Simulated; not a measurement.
# A computed series for SiC: pressure series

The parent structure is SiC (space group Pnma, No. 62; a = 5.875 Å, b = 3.141 Å, c = 5.197 Å).

Cell and atoms are relaxed at each pressure.

The values are results of Kohn–Sham DFT with the PBE functional, run with PAW and 420 eV plane waves, scalar-relativistic without spin-orbit coupling, not measurements.

Notes on the quantities. band gap:  (an upper bound: an edge found on the path is not a true extremum).

```json
[
 {"case": "base", "band gap": "2.54 eV", "smallest direct gap": "3.05 eV", "density": "2.78 g/cm³"},
 {"case": "P = −2 GPa", "band gap": "2.50 eV", "smallest direct gap": "–", "density": "2.74 g/cm³"},
 {"case": "P = −1 GPa", "band gap": "2.52 eV", "smallest direct gap": "3.02 eV", "density": "2.76 g/cm³"},
 {"case": "P = 0.3 GPa", "band gap": "2.55 eV", "smallest direct gap": "3.05 eV", "density": "2.78 g/cm³"},
 {"case": "P = 0.7 GPa", "band gap": "2.56 eV", "smallest direct gap": "3.06 eV", "density": "2.79 g/cm³"},
 {"case": "P = 1.5 GPa", "band gap": "2.58 eV", "smallest direct gap": "3.08 eV", "density": "2.80 g/cm³"},
 {"case": "P = 3 GPa", "band gap": "2.62 eV", "smallest direct gap": "3.12 eV", "density": "2.83 g/cm³"},
 {"case": "P = 5 GPa", "band gap": "2.69 eV", "smallest direct gap": "3.18 eV", "density": "2.87 g/cm³"},
 {"case": "P = 7.5 GPa", "band gap": "2.80 eV", "smallest direct gap": "3.25 eV", "density": "2.92 g/cm³"},
 {"case": "P = 10 GPa", "band gap": "2.84 eV", "smallest direct gap": "3.32 eV", "density": "2.98 g/cm³"}
]
```

No symmetry-breaking start was tried, so stability is untested. The base is a generated model structure; SiC need not exist in this form. This is not the ambient-pressure structure of SiC.
